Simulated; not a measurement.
Starting structure for Cu on the 1x1 (110) surface of zinc-blende GaAs (cut with top plane As + Ga), one in a 1x1 cell, started at the site 'bridge As-Ga (span 5.0 Å)'.

Host crystal: zinc-blende GaAs, with a band gap (PBE, scalar-relativistic without spin-orbit coupling).

```yaml
crystal:
  lattice:
    - [4.06279, 0.00000, 0.00000]
    - [0.00000, 5.74565, 0.00000]
    - [0.00000, 0.00000, 27.50000]
  atoms:
    - { symbol: As, position: [0.00000, 0.76212, 0.34384] }
    - { symbol: Ga, position: [0.50000, 0.55290, 0.36878] }
    - { symbol: As, position: [0.50000, 0.22684, 0.42632] }
    - { symbol: Ga, position: [0.00000, 0.97491, 0.42348] }
    - { symbol: As, position: [0.00000, 0.73504, 0.50000] }
    - { symbol: Ga, position: [0.50000, 0.48141, 0.50000] }
    - { symbol: As, position: [0.50000, 0.22684, 0.57368] }
    - { symbol: Ga, position: [0.00000, 0.97492, 0.57653] }
    - { symbol: As, position: [0.00000, 0.76211, 0.65617] }
    - { symbol: Ga, position: [0.50000, 0.55290, 0.63122] }
    - { symbol: Cu, position: [0.25000, 0.15751, 0.68453] }
```

Computed with PBE (plane waves to 420 eV, PAW).

Slab: 11 atoms, 8.6 Å thick at the start under the adsorbate (thin: gaps and levels are the slab's own); k 6x4x1, smearing 0.01 eV, dipole-corrected; 4 atoms held, the rest relaxed; no symmetry held; spin-polarised, no spin-orbit, no U, no dispersion correction. Held atoms (counted from 1): 1, 2, 3, 4.

Task: Which atoms move most when this structure relaxes, how far, and what energy is gained?

Result: the energy falls by 0.74 eV. The run ends with a moment of 0.0 μB a cell. At the end it is bonded to 3 As + Ga. In PBE it is, or lies within 0.03 eV of, the lowest of the starts that converged. Moves over a fifth of the largest (Å, atoms counted from 1):

```tsv
atom	Δx	Δy	Δz
Cu11	0.93	-0.61	-0.64
Ga10	-0.07	-0.30	0.83
As9	-0.07	0.24	0.08
```

Path of the relaxation:

```json
[
 {"step": "1", "E − E_final (eV)": "0.741"},
 {"step": "3", "E − E_final (eV)": "0.287"},
 {"step": "5", "E − E_final (eV)": "0.200"},
 {"step": "7", "E − E_final (eV)": "0.182"},
 {"step": "9", "E − E_final (eV)": "0.137"},
 {"step": "11", "E − E_final (eV)": "0.015"},
 {"step": "13", "E − E_final (eV)": "0.002"},
 {"step": "15", "E − E_final (eV)": "0.000"}
]
```
